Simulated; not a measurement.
# Pb, response to strain

The parent structure is Pb in the fcc (Cu type) structure (space group Fm-3m, No. 225; a = 4.934 Å; relaxed with 0.1 eV smearing).

Strains are applied to the cell and any free atomic positions relax.

The values are results of PBEsol, no SOC, not measurements.

```json
[
 {"isotropic strain (%)": "-3", "pressure (GPa)": "5.4"},
 {"isotropic strain (%)": "-2", "pressure (GPa)": "3.3"},
 {"isotropic strain (%)": "-1", "pressure (GPa)": "1.5"},
 {"isotropic strain (%)": "0", "pressure (GPa)": "0.0"},
 {"isotropic strain (%)": "0.5", "pressure (GPa)": "-0.7"},
 {"isotropic strain (%)": "1", "pressure (GPa)": "-1.3"},
 {"isotropic strain (%)": "1.5", "pressure (GPa)": "?"},
 {"isotropic strain (%)": "2", "pressure (GPa)": "-2.4"},
 {"isotropic strain (%)": "3", "pressure (GPa)": "-3.4"}
]
```

Task: Fit P = P₀ − Bδ + Cδ² with δ = (1 + ε)³ − 1 to the rows shown and predict the withheld row.

Result: Least squares on the printed values gives P₀ = 0.0 GPa, B = 48.9 GPa, C = 140 GPa (largest residual 0.1 GPa); this predicts -1.9 GPa, and the run gives -1.9 GPa, in agreement.

No phonon test of stability was made.
